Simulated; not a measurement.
Calculation: PBE (plane waves to 420 eV, PAW).

Planar average of the electrostatic potential across the slab, in eV from the Fermi level, for the (111) surface of rock-salt NbC in its 1x1 cell (cut with top plane C, bottom plane C), outermost plane spacing 1.29 Å in the ideal cut (one of several cuts of this face), with 1 C a cell over the bulk's ratio:

```json
[
 {"z (Å)": "3.83", "V (eV)": "6.96"},
 {"z (Å)": "4.12", "V (eV)": "6.96"},
 {"z (Å)": "4.42", "V (eV)": "6.96"},
 {"z (Å)": "4.71", "V (eV)": "6.96"},
 {"z (Å)": "5.01", "V (eV)": "6.96"},
 {"z (Å)": "5.30", "V (eV)": "6.96"},
 {"z (Å)": "5.59", "V (eV)": "6.96"},
 {"z (Å)": "5.89", "V (eV)": "6.95"},
 {"z (Å)": "6.18", "V (eV)": "6.93"},
 {"z (Å)": "6.48", "V (eV)": "6.88"},
 {"z (Å)": "6.77", "V (eV)": "6.74"},
 {"z (Å)": "7.07", "V (eV)": "6.38"},
 {"z (Å)": "7.36", "V (eV)": "5.43"},
 {"z (Å)": "7.66", "V (eV)": "2.94"},
 {"z (Å)": "7.95", "V (eV)": "-2.66"},
 {"z (Å)": "8.24", "V (eV)": "-8.10"},
 {"z (Å)": "8.54", "V (eV)": "-11.44"},
 {"z (Å)": "8.83", "V (eV)": "-14.97"},
 {"z (Å)": "9.13", "V (eV)": "-18.76"},
 {"z (Å)": "9.42", "V (eV)": "-18.49"},
 {"z (Å)": "9.72", "V (eV)": "-13.29"},
 {"z (Å)": "10.01", "V (eV)": "-7.05"},
 {"z (Å)": "10.31", "V (eV)": "-5.92"},
 {"z (Å)": "10.60", "V (eV)": "-8.49"},
 {"z (Å)": "10.89", "V (eV)": "-9.08"},
 {"z (Å)": "11.19", "V (eV)": "-9.59"},
 {"z (Å)": "11.48", "V (eV)": "-14.33"},
 {"z (Å)": "11.78", "V (eV)": "-19.35"},
 {"z (Å)": "12.07", "V (eV)": "-19.46"},
 {"z (Å)": "12.37", "V (eV)": "-14.41"},
 {"z (Å)": "12.66", "V (eV)": "-8.68"},
 {"z (Å)": "12.96", "V (eV)": "-8.06"},
 {"z (Å)": "13.25", "V (eV)": "-9.29"},
 {"z (Å)": "13.54", "V (eV)": "-8.06"},
 {"z (Å)": "13.84", "V (eV)": "-8.68"},
 {"z (Å)": "14.13", "V (eV)": "-14.41"},
 {"z (Å)": "14.43", "V (eV)": "-19.46"},
 {"z (Å)": "14.72", "V (eV)": "-19.35"},
 {"z (Å)": "15.02", "V (eV)": "-14.33"},
 {"z (Å)": "15.31", "V (eV)": "-9.59"},
 {"z (Å)": "15.61", "V (eV)": "-9.08"},
 {"z (Å)": "15.90", "V (eV)": "-8.49"},
 {"z (Å)": "16.19", "V (eV)": "-5.92"},
 {"z (Å)": "16.49", "V (eV)": "-7.05"},
 {"z (Å)": "16.78", "V (eV)": "-13.29"},
 {"z (Å)": "17.08", "V (eV)": "-18.49"},
 {"z (Å)": "17.37", "V (eV)": "-18.76"},
 {"z (Å)": "17.67", "V (eV)": "-14.97"},
 {"z (Å)": "17.96", "V (eV)": "-11.44"},
 {"z (Å)": "18.26", "V (eV)": "-8.10"},
 {"z (Å)": "18.55", "V (eV)": "-2.66"},
 {"z (Å)": "18.84", "V (eV)": "2.94"},
 {"z (Å)": "19.14", "V (eV)": "5.43"},
 {"z (Å)": "19.43", "V (eV)": "6.38"},
 {"z (Å)": "19.73", "V (eV)": "6.74"},
 {"z (Å)": "20.02", "V (eV)": "6.88"},
 {"z (Å)": "20.32", "V (eV)": "6.93"},
 {"z (Å)": "20.61", "V (eV)": "6.95"},
 {"z (Å)": "20.91", "V (eV)": "6.96"},
 {"z (Å)": "21.20", "V (eV)": "6.96"},
 {"z (Å)": "21.49", "V (eV)": "6.96"},
 {"z (Å)": "21.79", "V (eV)": "6.96"},
 {"z (Å)": "22.08", "V (eV)": "6.96"},
 {"z (Å)": "22.38", "V (eV)": "6.96"},
 {"z (Å)": "22.67", "V (eV)": "6.96"}
]
```

Model: 9-atom slab, C5Nb4, 10.4 Å thick at the start (thin: gaps and levels are the slab's own), 14x14x1 mesh, Fermi-Dirac 0.1 eV, dipole correction, all atoms relaxed; held to the start's symmetry, so lower structures may exist; no spin, no spin-orbit, no U.

The vacuum level lies 6.96 eV above the Fermi level over the top face and 6.96 eV above it under the bottom face.
